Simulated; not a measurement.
Cell and atoms of amorphous Si$_{30}$N$_{40}$B: The frame is taken from the quench, at a set temperature of 300 K (mean kinetic temperature of the stretch 341 K), run with the CHGNet potential and a short-range wall. N atoms were pushed apart under 1.9 Å during the dynamics, to hinder bonds among them. The volume is set by the preparation, not predicted. It is a model cell: composition and starting density were chosen by hand, and all elements were melted together. Formal charges leave 3 electrons over. The stretch lasted under a few ps.

```yaml
crystal:
  lattice:
    - [9.28556, 0.00000, 0.00000]
    - [0.00000, 9.28556, 0.00000]
    - [0.00000, 0.00000, 9.28556]
  atoms:
    - { symbol: Si, position: [0.02552, 0.17435, 0.75991] }
    - { symbol: Si, position: [0.31881, 0.90493, 0.40556] }
    - { symbol: Si, position: [0.07043, 0.71505, 0.37192] }
    - { symbol: Si, position: [0.65650, 0.53476, 0.05841] }
    - { symbol: Si, position: [0.41426, 0.49423, 0.85639] }
    - { symbol: Si, position: [0.67602, 0.71577, 0.85469] }
    - { symbol: Si, position: [0.96245, 0.67118, 0.05186] }
    - { symbol: Si, position: [0.86721, 0.42938, 0.84357] }
    - { symbol: Si, position: [0.73558, 0.04143, 0.30283] }
    - { symbol: Si, position: [0.30912, 0.33149, 0.59020] }
    - { symbol: Si, position: [0.82539, 0.54490, 0.31987] }
    - { symbol: Si, position: [0.57630, 0.72728, 0.33352] }
    - { symbol: Si, position: [0.01854, 0.15791, 0.10704] }
    - { symbol: Si, position: [0.70180, 0.22314, 0.09144] }
    - { symbol: Si, position: [0.82642, 0.68780, 0.57938] }
    - { symbol: Si, position: [0.25566, 0.18729, 0.28501] }
    - { symbol: Si, position: [0.15105, 0.38574, 0.01343] }
    - { symbol: Si, position: [0.30361, 0.63694, 0.56467] }
    - { symbol: Si, position: [0.18793, 0.90072, 0.13541] }
    - { symbol: Si, position: [0.17053, 0.68380, 0.87729] }
    - { symbol: Si, position: [0.10518, 0.41544, 0.35868] }
    - { symbol: Si, position: [0.54567, 0.01793, 0.88352] }
    - { symbol: Si, position: [0.79151, 0.97818, 0.67435] }
    - { symbol: Si, position: [0.44777, 0.75150, 0.03043] }
    - { symbol: Si, position: [0.08577, 0.87236, 0.63346] }
    - { symbol: Si, position: [0.31304, 0.08372, 0.64692] }
    - { symbol: Si, position: [0.49100, 0.00544, 0.17810] }
    - { symbol: Si, position: [0.26524, 0.18889, 0.88108] }
    - { symbol: Si, position: [0.61909, 0.17014, 0.57202] }
    - { symbol: Si, position: [0.84090, 0.38791, 0.57269] }
    - { symbol: N, position: [0.76589, 0.36547, 0.98488] }
    - { symbol: N, position: [0.56366, 0.83708, 0.92088] }
    - { symbol: N, position: [0.07894, 0.20096, 0.93388] }
    - { symbol: N, position: [0.79576, 0.66736, 0.99277] }
    - { symbol: N, position: [0.97702, 0.77397, 0.51668] }
    - { symbol: N, position: [0.37026, 0.04161, 0.81845] }
    - { symbol: N, position: [0.56166, 0.11677, 0.03657] }
    - { symbol: N, position: [0.38211, 0.05518, 0.31589] }
    - { symbol: N, position: [0.09727, 0.33520, 0.17738] }
    - { symbol: N, position: [0.20542, 0.97644, 0.53338] }
    - { symbol: N, position: [0.63133, 0.89773, 0.25629] }
    - { symbol: N, position: [0.13482, 0.06251, 0.18870] }
    - { symbol: N, position: [0.90224, 0.28679, 0.71767] }
    - { symbol: N, position: [0.83893, 0.53251, 0.67898] }
    - { symbol: N, position: [0.75968, 0.04679, 0.49314] }
    - { symbol: N, position: [0.59292, 0.55602, 0.86708] }
    - { symbol: N, position: [0.19542, 0.22424, 0.69712] }
    - { symbol: N, position: [0.97605, 0.99817, 0.72890] }
    - { symbol: N, position: [0.44033, 0.19534, 0.58135] }
    - { symbol: N, position: [0.17975, 0.56861, 0.43338] }
    - { symbol: N, position: [0.05208, 0.52801, 0.93674] }
    - { symbol: N, position: [0.18799, 0.72610, 0.70270] }
    - { symbol: N, position: [0.19229, 0.82254, 0.29728] }
    - { symbol: N, position: [0.33173, 0.34707, 0.94057] }
    - { symbol: N, position: [0.36164, 0.49052, 0.67090] }
    - { symbol: N, position: [0.08630, 0.80964, 0.99980] }
    - { symbol: N, position: [0.65226, 0.08131, 0.74098] }
    - { symbol: N, position: [0.32990, 0.63364, 0.94957] }
    - { symbol: N, position: [0.92941, 0.41146, 0.41673] }
    - { symbol: N, position: [0.67895, 0.33786, 0.50693] }
    - { symbol: N, position: [0.74724, 0.80570, 0.70629] }
    - { symbol: N, position: [0.22783, 0.29402, 0.41812] }
    - { symbol: N, position: [0.70337, 0.45057, 0.24088] }
    - { symbol: N, position: [0.42472, 0.75294, 0.47022] }
    - { symbol: N, position: [0.72467, 0.66314, 0.43230] }
    - { symbol: N, position: [0.85051, 0.10569, 0.14298] }
    - { symbol: N, position: [0.95328, 0.65860, 0.23924] }
    - { symbol: N, position: [0.63525, 0.19497, 0.27335] }
    - { symbol: N, position: [0.53160, 0.64509, 0.16631] }
    - { symbol: N, position: [0.36690, 0.90406, 0.08858] }
    - { symbol: B, position: [0.67581, 0.32335, 0.34304] }
```

These are PBE, scalar-relativistic without spin-orbit coupling (plane waves to 420 eV, PAW) values and carry that method's errors. Sampling: the zone centre alone; Fermi-Dirac width 0.02 eV; collinear spin, started from a total moment of 1 μB (at the end a net moment of 1.0 μB, with unpaired spins of both signs, a broken-symmetry state; no other order was tried).

**Question.** What static pressure (without the ions' kinetic part) does the frame have on this sampling and cutoff?

**Answer.** 7.88 GPa

**Question.** Predict the force on each atom.

**Answer.** 
```csv
atom,Fx,Fy,Fz
Si1,-0.62,-1.97,-1.34
Si2,0.39,-1.17,-0.19
Si3,0.95,-0.91,-0.88
Si4,1.04,-1.73,1.23
Si5,0.87,1.28,-0.36
Si6,2.09,1.50,-1.29
Si7,1.08,0.97,0.93
Si8,-0.06,0.64,-0.61
Si9,2.25,-0.24,1.61
Si10,0.95,0.10,-2.30
Si11,1.31,1.07,1.54
Si12,-0.15,0.96,0.44
Si13,-2.53,1.80,1.02
Si14,1.08,-0.16,-0.19
Si15,-1.42,1.49,2.26
Si16,1.63,-2.85,-5.11
Si17,0.91,1.51,-0.38
Si18,-0.29,-0.15,-0.20
Si19,0.34,-0.93,-0.95
Si20,0.01,0.50,1.31
Si21,-0.08,0.20,-0.04
Si22,-0.40,0.12,-1.43
Si23,-0.27,0.81,-1.52
Si24,-0.46,-0.53,1.44
Si25,-0.35,-0.10,-0.10
Si26,0.87,-3.25,-0.50
Si27,0.51,1.01,-0.38
Si28,2.90,-2.13,0.73
Si29,1.77,-0.64,0.53
Si30,0.20,-1.45,0.12
N31,-0.79,0.43,0.25
N32,0.42,1.31,-0.84
N33,0.41,1.07,1.53
N34,-1.16,-0.89,-0.19
N35,-0.07,1.04,0.35
N36,-1.80,1.05,-0.02
N37,-0.47,-0.91,-0.38
N38,0.65,-0.58,1.96
N39,-0.96,0.58,0.97
N40,0.86,0.51,2.10
N41,-1.15,0.06,0.06
N42,1.03,0.38,1.29
N43,-1.36,1.38,-0.42
N44,0.26,1.22,1.40
N45,-0.95,0.28,0.54
N46,-2.55,-2.04,0.74
N47,0.12,-0.44,0.92
N48,0.38,-0.49,-0.79
N49,-1.17,0.99,-0.34
N50,-0.21,0.83,0.02
N51,-0.29,0.52,-0.26
N52,0.13,1.16,-0.90
N53,-0.40,-1.09,0.46
N54,-1.07,1.14,0.27
N55,-0.36,-0.31,-0.83
N56,-0.08,-1.54,0.03
N57,0.48,0.29,0.33
N58,-0.16,-0.37,-0.57
N59,0.97,1.16,-1.05
N60,-0.94,-1.14,-1.04
N61,0.88,-2.33,-0.55
N62,-0.66,2.39,4.18
N63,-1.22,-2.13,-0.77
N64,0.31,0.54,-0.61
N65,-0.58,-0.91,-1.57
N66,-1.36,0.19,0.16
N67,-0.09,-1.33,-0.76
N68,0.41,1.29,-0.08
N69,0.02,0.10,-0.94
N70,-1.13,-1.09,-0.39
B71,-0.88,1.91,0.35
```
(forces in eV/Å)
